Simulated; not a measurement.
The program is run on CoS₄Mo₂ (C2/m, 7 atoms in the cell), and the run fails. The aim is a self-consistent single point with DFT, LDA (PW92), plane waves, default PAW files made with PBE.

Cell that was meant: a = 6.5561 Å, b = 6.5561 Å, c = 5.8970 Å, α = 114.63°, β = 114.63°, γ = 28.95°.

Part of the input:

Input:
```yaml
magnetization:
  spin_polarized: true
scf:
  self_checks: low
output:
  forces: true
  eigenvalues: true
```

The program printed (abridged):

```
Error: YAML parse error: `scf.occupations.method` is required: fixed only where the cell keeps a band gap throughout the run, explicit beside scf.occupations.values (under evaluate: without them), else a smearing such as fermi_dirac (scf.occupations.width is optional; its entry in the input reference gives the default)
```

### Question
From the messages shown, name the fault and mend the input.

### Answer
The fault is no occupation method given. This program has no default for the filling of the bands. To fix it, state the occupation method. The program stopped before any SCF iteration.

The sound input it was made from differs as follows (other fixes are possible):
```diff
-  self_checks: low
+  occupations:
+    method: methfessel_paxton
+    width: 0.01 Ry
```

With that input, the run converged in 22 iterations: free energy E − TS (on the zero of these files) -18231.5074 eV; Fermi level (on the code's own zero) 12.81 eV; pressure -11.54 GPa; largest force (vector length) 0.755 eV/Å; size of the cell's spin moment 0.75 μB (DFT, LDA (PW92), plane waves, default PAW files made with PBE).

On the sound input: the starting cell comes from a database of published, mostly measured structures (it also holds non-ambient and calculated ones), without a prior relaxation at this level. The moments shrank to a small part of their start, a low-spin state that need not be the lowest. With a pressure of about -12 GPa the cell is away from its equilibrium volume at this level. The program's pressure includes its estimate of the finite-basis (Pulay) stress.
